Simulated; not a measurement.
A bare Os wire along [0001], 13 atoms a period, relaxed period 4.303 Å, atoms relaxed at each strain.

```csv
strain,energy (meV a period),axial force (nN)
-0.015,+41.3,-2.09
+0.015,+38.6,+1.86
```

All values below come from PBE (plane waves to 420 eV, PAW). Mesh 1×1×14. No spin polarisation, so a magnetic state wasn't tested. Periodic along z alone, with about 11 Å of vacuum beside it. An idealised model, cut from the bulk lattice. It keeps the symmetry and period of its start, so it need not be a minimum against all distortions. Values not marked SOC lack spin–orbit coupling. Buckling under compression is shut out by symmetry and the short period. Energies are free energies at a Fermi–Dirac width of 0.05 eV, from the unstrained cell.

Largest distance between nuclei across the axis 5.4 Å.

Question: Work out the axial stiffness dF/dε in two ways, and what it means for a modulus.

Answer: From the forces: (+1.86 − (-2.09))/0.030 = 132 nN. From the energies: (E₊ + E₋)/(ε² c) = 0.0799 eV/(0.015² × 4.303 Å) = 82.5 eV/Å = 132 nN. The two agree to within 1 %. A modulus needs an area, which is a convention at this size: a disc as wide as the nuclei (5.4 Å) gives 576 GPa, one 2.5 Å wider 269 GPa.
